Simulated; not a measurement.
**What strain tensor (xx, yy, zz, yz, xz, xy) = (+1.33, +0.41, −0.62, −0.71, +1.35, +0.25) % does to VN**

Consider VN in the rock salt structure (space group Fm-3m, No. 225; a = 4.118 Å; relaxed with 0.1 eV smearing). Axes: x, y, z lie along the cube axes.

One thing is altered: the symmetric strain tensor [0.0133 0.0025 0.0135; 0.0025 0.0041 -0.0070; 0.0135 -0.0070 -0.0062], atoms relaxed at fixed cell.

Computed with PBE (PAW; 420 eV plane waves; no SOC), earlier PAW set. k-mesh 24×24×24 (Γ-centred); smearing 0.1 eV (Fermi–Dirac).

| quantity | base | changed | shift |
|---|---|---|---|
| volume per atom | 8.73 Å³ | 8.83 Å³ | +0.10 Å³ |
| space group | Fm-3m (No. 225) | P-1 (No. 2) | – |
| shortest interatomic distance | 2.059 Å | 2.047 Å | -0.0125 Å |
| energy relative to the base (free energy F) | 0 meV/atom | +6.4 meV/atom | +6.4 meV/atom |
| pressure (mean of the normal stresses, compression positive) | 0.0 GPa | -3.1 GPa | -3.1 GPa |
| band gap | zero | zero | – |
| stress (xx, yy, zz, yz, xz, xy; compression positive) | – | (-7.0, -3.6, 1.3, 1.9, -3.3, -0.6) GPa | – |

Final structure:

```
VN
1.0
    0.03284     2.05303     2.03182
    2.11418    -0.00937     2.07403
    2.09163     2.07269     0.01318
N V
1 1
Direct
  0.00000   0.00000   0.00000
  0.50000   0.50000   0.50000
```

Stability against distortions was not tested. Seeded moments were not kept for the base. The final runs are not spin-polarised.
